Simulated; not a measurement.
Hf: Hf → Yb

The parent structure is Hf in the hcp (Mg type) structure (space group P6_3/mmc, No. 194; a = 3.198 Å, c = 5.047 Å).

Now apply this change: every Hf is replaced by Yb, then cell and atoms are relaxed.

Method: DFT with r2SCAN, PAW potentials and a 500 eV plane-wave cutoff, without spin-orbit coupling, earlier PAW set. Γ-centred 15×15×8 mesh, Fermi–Dirac width 0.05 eV, for the changed cell.

```json
[
 {"quantity": "volume per atom", "base": "22.35 Å³", "changed": "34.87 Å³", "shift": "+12.52 Å³"},
 {"quantity": "density", "base": "13.26 g/cm³", "changed": "8.24 g/cm³", "shift": "-5.02 g/cm³"},
 {"quantity": "c/a ratio", "base": "1.578", "changed": "1.650", "shift": "+0.072"},
 {"quantity": "space group", "base": "P6_3/mmc (No. 194)", "changed": "P6_3/mmc (No. 194)", "shift": "–"},
 {"quantity": "shortest interatomic distance", "base": "312.7 pm", "changed": "365.4 pm", "shift": "+52.7 pm"},
 {"quantity": "band gap", "base": "zero", "changed": "zero", "shift": "–"}
]
```

Final structure:

```
Yb
1.0
    3.65422     0.00000     0.00000
   -1.82711     3.16465     0.00000
    0.00000     0.00000     6.03031
Yb
2
Direct
  0.33333   0.66667   0.75000
  0.66667   0.33333   0.25000
```

The state of the 4f shell was not checked for lower solutions. Stability against distortions was not tested. Seeded moments were not kept for Hf → Yb. All final runs are without spin polarisation. This is not the structure that Yb has at room temperature and ambient pressure.
